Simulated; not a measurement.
The starting structures come from a database of crystals and need not be the phases stable at ambient conditions.

# Evanescent states of LaBr3 (P6_3/m, not sure to be the ambient phase, 8 atoms a cell, 31.7 Å³ an atom) along the normal of (111)

All values below come from r2SCAN (plane waves, PAW).

The gap is the functional's own, uncorrected, and κ follows it; spin-orbit coupling is left out.

Energies count from the valence-band top; κ is the least over a 4×4 mesh across the current.

```csv
E (eV),κ (1/Å),where
0.09,0.099,Γ
0.26,0.154,Γ
0.42,0.188,Γ
0.59,0.214,Γ
0.77,0.235,Γ
0.94,0.253,Γ
1.10,0.267,Γ
1.27,0.279,Γ
1.45,0.290,Γ
1.61,0.299,Γ
1.78,0.306,Γ
1.96,0.312,Γ
2.12,0.316,Γ
2.29,0.320,Γ
2.46,0.322,Γ
2.63,0.323,Γ
2.81,0.322,Γ
2.98,0.320,Γ
3.15,0.315,Γ
3.31,0.304,Γ
3.48,0.275,Γ
```

Question: How thick must the barrier be to attenuate the transmission by 10^8 when the electrodes' Fermi level lies at 1.78 eV, and what attenuation does that film give at 0.09 eV?

Answer: d = 8 ln 10 / (2 × 0.306) = 30.1 Å. At 0.09 eV it gives 8 × 0.099/0.306 = 2.6 decades.
